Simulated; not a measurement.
**Quick settings and what they miss: ZrSi₂ (P1, 6 atoms in the cell)**

Self-consistent single point.

```
ZrSi2
1.0
    1.84174    -7.43557     0.00000
    1.84174     7.43557     0.00000
    0.00000     0.00000     3.67325
Zr Si
2 4
Direct
  0.89946   0.11044   0.76029
  0.09910   0.88988   0.24947
  0.44584   0.55086   0.24608
  0.55294   0.45148   0.74889
  0.24794   0.74323   0.74670
  0.75473   0.25410   0.24857
```

Method of the run: LDA (PW92), PAW files made with PBE (plane waves).

Base settings: basis.ecutwfc = 420 eV; kpoints.mp_grid.grid = 7 7 7; hamiltonian.xc = lda; hamiltonian.pseudopotentials = {kind: paw} (the program's default PAW files); scf.occupations.method = methfessel_paxton; scf.occupations.width = 0.136 eV.

Tight run (finer mesh or higher cutoff; not a proven limit): basis.ecutwfc: 420 eV → 590 eV; kpoints.mp_grid.grid: 7 7 7 → 10 10 10; scf.convergence.dr2_threshold: default (1e-07 eV) → 1e-09 eV. It gave Fermi level (on the code's own zero) 12.38 eV; pressure -5.43 GPa; largest force (vector length) 0.598 eV/Å.

Quick runs, as changes from the base:
- A: the base itself
- B: kpoints.mp_grid.grid: 7 7 7 → 4 4 4; scf.occupations.method: methfessel_paxton → cold; scf.convergence.dr2_threshold: default (1e-07 eV) → 0.0001 eV
- C: basis.ecutwfc: 420 eV → 250 eV; kpoints.mp_grid.grid: 7 7 7 → 6 6 6; scf.occupations.method: methfessel_paxton → gaussian; scf.occupations.width: 0.136 eV → 0.5 eV; kpoints.mp_grid.shift: default → 0.5 0.5 0.5; scf.convergence.dr2_threshold: default (1e-07 eV) → 0.001 eV
- D: basis.ecutwfc: 420 eV → 250 eV; kpoints.mp_grid.grid: 7 7 7 → 1 1 1; scf.occupations.method: methfessel_paxton → cold; scf.occupations.width: 0.136 eV → 0.2 eV
- E: basis.ecutwfc: 420 eV → 250 eV; kpoints.mp_grid.grid: 7 7 7 → 3 3 3; kpoints.mp_grid.shift: default → 0.5 0.5 0.5
- F: basis.ecutwfc: 420 eV → 295 eV; kpoints.mp_grid.grid: 7 7 7 → 4 4 4; kpoints.mp_grid.shift: default → 0.5 0.5 0.5; scf.convergence.dr2_threshold: default (1e-07 eV) → 0.001 eV

Energies are extrapolated to zero smearing width, which holds to low order in the width alone.

The count of work is k-points × plane waves × bands × iterations; it is no time. 

Pressures in the table are the program's without its Pulay estimate, at a fixed set of plane waves; the tight run's value above holds the estimate.

The starting cell comes from a database of computed structures (which also holds hypothetical and non-ambient phases and stackings), without a prior relaxation at this level. Its atoms were displaced at random from the sites of space group no. 63. In the base run, with a pressure of about -5 GPa the cell is away from its equilibrium volume at this level.

```
run  energy less tight (meV/atom)  pressure less tight (GPa)  largest miss in a force vector (eV/Å)  count of work / tight
---  ----------------------------  -------------------------  -------------------------------------  ---------------------
A                             0.4                       0.11                                  0.039                   0.18
B                            14.8                       0.37                                  0.088                  0.028
C                            65.1                      -3.43                                  0.020                  0.034
D                          1608.5                      12.93                                  5.553                0.00048
E                            86.7                      -3.48                                  0.183                 0.0067
F                            10.2                      -0.67                                  0.086                  0.012
```

Among the runs at the tight run's level, the energy misses run from 0.4 to 1608.5 meV/atom.

Keys are those of the program.
